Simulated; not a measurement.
Effect of pressure 4.5 GPa on Ga2O3

Take Ga$_{2}$O$_{3}$ in the corundum structure (space group R-3c, No. 167; a = 5.058 Å, c = 13.624 Å (hexagonal axes)) as the base.

Modification: a hydrostatic pressure of 4.5 GPa.

All numbers come from PBE/PAW, no spin-orbit coupling, earlier PAW set. Settings: 8×8×8 k-points, 0.05 eV Fermi–Dirac smearing.

- Volume per atom: 9.85 Å³ (base 10.06 Å³)
- Density: 6.32 g/cm³ (base 6.19 g/cm³)
- c/a ratio: 2.687 (base 2.694)
- Shortest interatomic distance: 3.663 bohr (base 3.689 bohr)
- Enthalpy H = E + PV relative to the base's energy: +0.28 eV/atom
- Band gap: 2.63 eV (base 2.41 eV)
- Gap character: indirect, Γ–S₀ (50 % along) → Γ (base indirect, Γ–S₀ (50 % along) → Γ)
- Smallest direct gap: 2.87 eV (base 2.64 eV)
- Mean gap deformation potential ΔEg/Δln V: -10.2 eV
- Electron mass (principal values): 0.22 mₑ (at Γ) (base 0.21 mₑ (at Γ))

Final structure:

```xyz
10
Lattice="2.5129 1.4508 4.5016 -2.5129 1.4508 4.5016 0.0000 -2.9016 4.5016" Properties=species:S:1:pos:R:3 pbc="T T T"
Ga     0.0000     0.0000     4.8069
Ga     0.0000     0.0000     1.9455
Ga     0.0000     0.0000     8.6978
Ga     0.0000     0.0000    11.5593
O     -0.9897     1.4508     7.8778
O     -0.7616    -1.5825     7.8778
O      1.7513     0.1317     7.8778
O      0.9897    -1.4508     5.6270
O      0.7616     1.5825     5.6270
O     -1.7513    -0.1317     5.6270
```

Load acts through the strain it causes; cell and atoms are relaxed under it. Effective masses come from finite differences of ±0.01 Å⁻¹. One number stands for values within 4 % of each other. No phonon test of stability was made.
